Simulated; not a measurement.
Take KCl in the rock salt structure (space group Fm-3m, No. 225; a = 6.3814 Å) as the base. Axes: x, y, z lie along the cube axes.

It is then changed as follows: the cell is stretched by 2.50 % along z with no lateral relaxation, atoms relaxed at fixed cell.

Level of theory: DFT with PBE, PAW potentials and a 420 eV plane-wave cutoff, spin-orbit coupling left out.

Give the band edges at the high-symmetry points of the new zone, measured from its valence-band maximum.


| point | valence edge (eV) | conduction edge (eV) |
|---|---|---|
| Γ | 0.00 | 4.96 |
| X | -0.21 | 6.56 |
| P | -0.40 | 7.88 |
| N | -0.28 | 7.38 |
| M | -0.19 | 6.59 |
| S | -0.26 | 7.32 |
| S₀ | -0.26 | 7.32 |
| R | -0.44 | 7.80 |
| G | -0.44 | 7.80 |

The gap is 4.96 eV, direct at Γ.

The cells carry an imposed strain or load. Whether these cells are dynamically stable was not tested. Labels are those of the standard path for the cell's own space group.
